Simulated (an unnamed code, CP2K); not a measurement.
An unnamed-code input for a self-consistent single point of MnBr2 (R-3m, 3 atoms in the cell) (DFT, PBEsol, plane waves, PAW files made with PBE):

Unnamed-code input:
```yaml
# MnBr2
crystal:
  lattice:
    - [1.937250, 1.118472, 6.603203]
    - [-1.937250, 1.118472, 6.603203]
    - [0.000000, -2.236944, 6.603203]
  atoms:
    - { symbol: Mn, position: [0.000000, 0.000000, 0.000000], spin: 4.0 }
    - { symbol: Br, position: [0.742607, 0.742607, 0.742607] }
    - { symbol: Br, position: [0.257393, 0.257393, 0.257393] }
basis:
  ecutwfc: 30.9 Ry
kpoints:
  mp_grid: { grid: [5, 5, 5] }
hamiltonian:
  xc: pbesol
  pseudopotentials: { paw: { folder: ./paw }, kind: paw }
magnetization:
  spin_polarized: true
scf:
  occupations: { method: fermi_dirac, width: 0.0015 Ry }
output:
  forces: true
  eigenvalues: true
  stress: true
```

Write the same calculation as an input for CP2K.

One input that does it (others would too):

```
&GLOBAL
  PROJECT mnbr2
  RUN_TYPE ENERGY_FORCE
  PRINT_LEVEL MEDIUM
&END GLOBAL
&FORCE_EVAL
  METHOD Quickstep
  STRESS_TENSOR ANALYTICAL
  &DFT
    BASIS_SET_FILE_NAME BASIS_MOLOPT
    POTENTIAL_FILE_NAME GTH_POTENTIALS
    UKS T
    MULTIPLICITY 6
    &QS
      METHOD GPW
      EPS_DEFAULT 1E-10
    &END QS
    &MGRID
      CUTOFF 600
      REL_CUTOFF 60
      NGRIDS 5
    &END MGRID
    &SCF
      SCF_GUESS ATOMIC
      EPS_SCF 1E-6
      MAX_SCF 100
      ADDED_MOS 9 9
      &DIAGONALIZATION
        ALGORITHM STANDARD
      &END DIAGONALIZATION
      &MIXING
        METHOD BROYDEN_MIXING
        ALPHA 0.3
        NBUFFER 12
        BETA 1.5
      &END MIXING
      &SMEAR ON
        METHOD FERMI_DIRAC
        ELECTRONIC_TEMPERATURE [K] 232.09
      &END SMEAR
    &END SCF
    &KPOINTS
      SCHEME MONKHORST-PACK 5 5 5
    &END KPOINTS
    &XC
      &XC_FUNCTIONAL
        &PBE
          PARAMETRIZATION PBESOL
        &END PBE
      &END XC_FUNCTIONAL
    &END XC
    &PRINT
      &MO
        EIGENVALUES T
        OCCUPATION_NUMBERS T
        NDIGITS 8
        FILENAME mo
        &EACH
          QS_SCF 0
        &END EACH
        ADD_LAST NUMERIC
      &END MO
      &MULLIKEN ON
      &END MULLIKEN
    &END PRINT
  &END DFT
  &SUBSYS
    &CELL
      A 6.97181500 0.00000000 0.00000000
      B 5.89521200 3.72191800 0.00000000
      C 5.89521200 1.70525000 3.30829300
      PERIODIC XYZ
    &END CELL
    &COORD
      SCALED
      Mn       0.00000000     0.00000000     0.00000000
      Br       0.74260700     0.74260700     0.74260700
      Br       0.25739300     0.25739300     0.25739300
    &END COORD
    &KIND Mn
      BASIS_SET DZVP-MOLOPT-SR-GTH-q15
      POTENTIAL GTH-PBE-q15
      MAGNETIZATION 4
    &END KIND
    &KIND Br
      BASIS_SET DZVP-MOLOPT-SR-GTH-q7
      POTENTIAL GTH-PBE-q7
    &END KIND
  &END SUBSYS
  &PRINT
    &FORCES ON
    &END FORCES
    &STRESS_TENSOR ON
    &END STRESS_TENSOR
  &END PRINT
&END FORCE_EVAL
```

Basis settings and potentials, where a program has them, do not carry over. This input uses DFT PBEsol, GPW, DZVP-MOLOPT-SR-GTH basis, GTH-PBE potentials (GTH_POTENTIALS). The width in Ry is rounded to four decimals.

The starting cell comes from a database of computed structures (which also holds hypothetical and non-ambient phases and stackings), without a prior relaxation at this level.
